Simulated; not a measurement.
Evanescent states of AgI (F-43m, zinc blende, 2 atoms a cell, 35.4 Å³ an atom) along the normal of (001)

The numbers are results of r2SCAN (plane waves, PAW), not measurements.

The gap is the functional's own. No spin-orbit coupling. Mid-gap values are interpolated on the energy grid.

Energies count from the valence-band top; κ is the least over a 8×8 mesh across the current.

| E (eV) | κ (1/Å) | where |
|---|---|---|
| 0.05 | 0.058 | Γ |
| 0.15 | 0.096 | Γ |
| 0.25 | 0.119 | Γ |
| 0.35 | 0.135 | Γ |
| 0.45 | ___ | Γ |
| 0.55 | ___ | Γ |
| 0.65 | ___ | Γ |
| 0.75 | ___ | Γ |
| 0.85 | ___ | Γ |
| 0.95 | ___ | Γ |
| 1.05 | ___ | Γ |
| 1.15 | ___ | Γ |
| 1.25 | ___ | Γ |
| 1.35 | ___ | Γ |
| 1.45 | 0.128 | Γ |
| 1.55 | 0.113 | Γ |
| 1.65 | 0.092 | Γ |
| 1.75 | 0.061 | Γ |

Task: What belongs in the gaps?

Result: 
- 0.45, κ (1/Å): 0.147
- 0.55, κ (1/Å): 0.155
- 0.65, κ (1/Å): 0.160
- 0.75, κ (1/Å): 0.163
- 0.85, κ (1/Å): 0.164
- 0.95, κ (1/Å): 0.163
- 1.05, κ (1/Å): 0.161
- 1.15, κ (1/Å): 0.156
- 1.25, κ (1/Å): 0.149
- 1.35, κ (1/Å): 0.140
